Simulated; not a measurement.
# CdI2: response to strain

The parent structure is CdI₂ in the CdI2 type structure (space group P-3m1, No. 164; a = 4.242 Å, c = 6.825 Å; layered, stacked along the Cartesian z axis). Axes: x lies along a and z along c of the hexagonal cell.

Strains are applied to the cell and any free atomic positions relax; under biaxial strain the out-of-plane vector relaxes too.

The values are results of PBE-D3(BJ), no SOC, earlier PAW set, not measurements. The k-mesh was 9 × 9 × 5, Γ-centred. Band edges are the extrema among the sampled k-points, so the true ones may lie between these, and "direct" holds only to that resolution.

Computed cases, in order: biaxial strain −2.12 %, plane normal [001], relaxed out of plane; biaxial strain −0.58 %, plane normal [001], relaxed out of plane; biaxial strain −0.57 %, plane normal [001], relaxed out of plane; the unstrained base; biaxial strain +4.29 %, plane normal [001], relaxed out of plane.

**Question.** Between which two neighbouring cases does the gap turn between direct and indirect?

**Answer.** Between the unstrained base (2.30 eV, indirect, k = (0, 0.111, -0.200) in the run's primitive reciprocal basis → k = (0, 0.444, 0.400) in the run's primitive reciprocal basis) and biaxial strain +4.29 %, plane normal [001], relaxed out of plane (1.96 eV, direct at Γ). The whole series: biaxial strain −2.12 %, plane normal [001], relaxed out of plane: 2.17 eV, indirect, A → k = (0, 0.444, -0.400) in the run's primitive reciprocal basis; biaxial strain −0.58 %, plane normal [001], relaxed out of plane: 2.26 eV, indirect, k = (0, 0.111, 0.200) in the run's primitive reciprocal basis → k = (0, 0.444, -0.400) in the run's primitive reciprocal basis; biaxial strain −0.57 %, plane normal [001], relaxed out of plane: 2.27 eV, indirect, k = (0, 0.111, 0.200) in the run's primitive reciprocal basis → k = (0, 0.444, -0.400) in the run's primitive reciprocal basis; the unstrained base: 2.30 eV, indirect, k = (0, 0.111, -0.200) in the run's primitive reciprocal basis → k = (0, 0.444, 0.400) in the run's primitive reciprocal basis; biaxial strain +4.29 %, plane normal [001], relaxed out of plane: 1.96 eV, direct at Γ.

With I present, leaving out spin-orbit coupling can change the band edges. No phonon test of stability was made.
